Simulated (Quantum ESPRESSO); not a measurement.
**σyz against shear in bcc W (space group 229): C44 (Quantum ESPRESSO, PBE)**

```
W
1.0
   -1.59218     1.59537     1.59537
    1.59218    -1.58900     1.58900
    1.59218     1.58900    -1.58900
W
1
Direct
  0.00000   0.00000   0.00000
```

Method of the run: PBE, GBRV 1.5 ultrasoft (PBE) pseudopotentials (plane waves; Quantum ESPRESSO). Settings: ecutwfc = 52 Ry; ecutrho = 416 Ry; occupations = smearing; smearing = fd; degauss = 0.0036749 Ry; potentials = {W: w_pbe_v1.2.uspp.F.UPF}; K_POINTS = automatic 38 38 38 0 0 0; conv_thr = 1e-10 Ry; mixing_beta = 0.7. The cell above is the first row's. The rows shear the cubic cell: the yz and zy parts of the deformation are each γ/2. At γ = 0 the shear stress vanishes by symmetry. Stress is positive in tension. In all rows the k mesh is held.

| γ (%) | σyz (GPa) |
|---|---|
| 0.4 | 0.561 |
| 0.8 | 1.125 |
| 1.2 | 1.692 |
| 1.6 | 2.265 |
| 2.0 | 2.845 |
| 2.4 | 3.430 |
| 2.8 | ? |

Question: Using a straight line, estimate the missing σyz at γ = 2.8 from the other rows, showing the fit.

Answer: With u = γ - 1.4, the rows have u = -1.0000, -0.6000, -0.2000, 0.2000, 0.6000, 1.0000. Means: u 0, σyz 1.9863. About the means, the sum of products is 4.0156 and the sum of squares of u is 2.8000; the slope is their ratio. Least squares gives σyz = 1.9863 + 1.43414·u. Residuals (row less fit): 0.0088, -0.0008, -0.0075, -0.0081, -0.0018, 0.0096; standard error 0.0086 (degrees of freedom: 4). The slope of the line, 1.43414 GPa per cent, is 100 × 1.43414 = 143 GPa, for the static lattice. This is a mean slope over the fitted strains and lies somewhat above C44, the slope at γ = 0, because the stress curves upwards. At the withheld row, u = 1.4000, so σyz = 1.9863 + 1.43414 × 1.4000 = 3.9941 GPa. The calculation gives 4.018 GPa, 0.0239 GPa above the prediction (0.7 % of the range of σyz in the table). The row lies outside the fitted rows, so this is an extrapolation. The residuals are positive at both ends and negative between: they show curvature, not random scatter, and the line therefore falls short beyond the last fitted row.

Carrying the step between the two nearest rows on in a straight line would have given 4.015, off by 0.003; series whose last step already gives the withheld value aren't shown. The reference cell has the volume at which an earlier scan in this program and functional put its minimum by a fit. The unstrained cell stands at a pressure of -0.30 GPa, and the constants belong to that pressure. Spin polarisation is off. Spin-orbit coupling is off. Without a gap such slopes are sensitive to mesh and smearing. Cutoffs and mesh are single choices, not tested for convergence of this quantity. Series with a scatter that would blur these digits, or in which a gap closes, are not shown. Strain series were run only where this level's volume lies within 10 % of a first guess from the measured size.
